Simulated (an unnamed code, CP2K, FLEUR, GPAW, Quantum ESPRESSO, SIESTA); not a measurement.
**Code comparison for CaPdF6 (R-3, 8 atoms in the cell)**

Self-consistent single point, at a second geometry (lattice scaled by 0.98). First geometry:

```yaml
crystal:
  lattice:
    - [2.57050, 1.48408, 4.89179]
    - [-2.57050, 1.48408, 4.89179]
    - [0.00000, -2.96816, 4.89179]
  atoms:
    - { symbol: Ca, position: [0.50000, 0.50000, 0.50000] }
    - { symbol: Pd, position: [0.00000, 0.00000, 0.00000] }
    - { symbol: F, position: [0.38449, 0.06381, 0.78174] }
    - { symbol: F, position: [0.61551, 0.93619, 0.21826] }
    - { symbol: F, position: [0.78174, 0.38449, 0.06381] }
    - { symbol: F, position: [0.21826, 0.61551, 0.93619] }
    - { symbol: F, position: [0.06381, 0.78174, 0.38449] }
    - { symbol: F, position: [0.93619, 0.21826, 0.61551] }
```

Shared settings, as the unnamed code writes them: kpoints.mp_grid.grid = 4 4 4; scf.occupations.method = fermi_dirac; scf.occupations.width = 0.05 eV. Potentials and cutoffs stand in the table.

```tsv
code	model	ΔF from the first geometry (meV/atom)	pressure (GPa)	largest force (eV/Å)	gap on the mesh (eV)	cutoff
unnamed code	PBEsol, PAW files made with PBE	15.0	6.23	0.616	2.374	default
FLEUR	PBEsol, all-electron FLAPW (FLEUR), scalar-relativistic valence	5.4	–	0.419	2.349	Kmax 4.7 1/bohr
Quantum ESPRESSO	PBEsol, PseudoDojo standard norm-conserving (PBESOL) pseudopotentials	14.9	6.61	0.641	2.327	85 Ry
GPAW	PBEsol, GPAW PAW datasets PBEsol (made by gpaw-setup)	19.4	–	0.708	2.382	900 eV
CP2K	PBEsol, GPW, DZVP-MOLOPT-SR-GTH basis, GTH-PBE potentials (GTH_POTENTIALS)	25.4	8.69	0.836	2.329	grid 550 Ry
SIESTA	GGA PBEsol, numerical atomic orbitals DZP, PseudoDojo PBEsol standard norm-conserving potentials (rewritten from UPF to PSML)	13.5	6.82	0.929	2.320	grid 400 Ry
```

A dash marks a value that a program does not give, or that is left out as unsure.

Gaps are read on the mesh.

The spread over the programs that give each value: ΔF from the first geometry within 20.0 meV/atom; pressure within 2.46 GPa; largest force within 0.510 eV/Å; gap on the mesh within 0.062 eV.

CP2K and SIESTA use small atom-centred bases, whose incompleteness enters pressures, forces and empty levels differently from a plane-wave cutoff. FLEUR treats all electrons, but the usual bases taken here (sphere radii, linearisation, local orbitals, empty states) were not tested for convergence, so the values are no reference for the others. The unnamed code's pressure is given at a fixed set of plane waves, as the other plane-wave codes print theirs; with its correction for the finite basis it is 6.65 GPa (the shift of 0.42 GPa shows how far the cutoff is from converged). The pressure of GPAW is left out: its cutoff lies under the one at which its stress was checked. In the pressure, CP2K (by 2.27) lies more than 1 GPa from the median of the plane-wave programs. In the force vectors, FLEUR (by 0.229), CP2K (by 0.236) and SIESTA (by 0.412) lie more than 0.08 eV/Å from the median of the plane-wave programs.

The starting cell comes from a database of computed structures (which also holds hypothetical and non-ambient phases and stackings), without a prior relaxation at this level. For this run, on top of that: lattice scaled by 0.98.

Left out of this page: ABINIT (failed or unconverged).

Keys are those of the unnamed code.
